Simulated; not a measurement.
One structure in several materials: (110) film, 2 layers, bare. Model cells with vacuum, each cut from its own PBE crystal and relaxed in the symmetry of the start; in-plane lattice held, smallest surface cell. Spin was allowed only where a name says so.

Candidates: LiCl (rock salt); MgO (rock salt); NaF (rock salt); PbSe (rock salt). Scalar-relativistic, no spin-orbit coupling.

**Question.** Put the candidates in order of gap, lowest first, for PBE.

**Answer.** PbSe (rock salt) (1.6 eV), MgO (rock salt) (2.2 eV), NaF (rock salt) (4.9 eV), LiCl (rock salt) (5.3 eV)
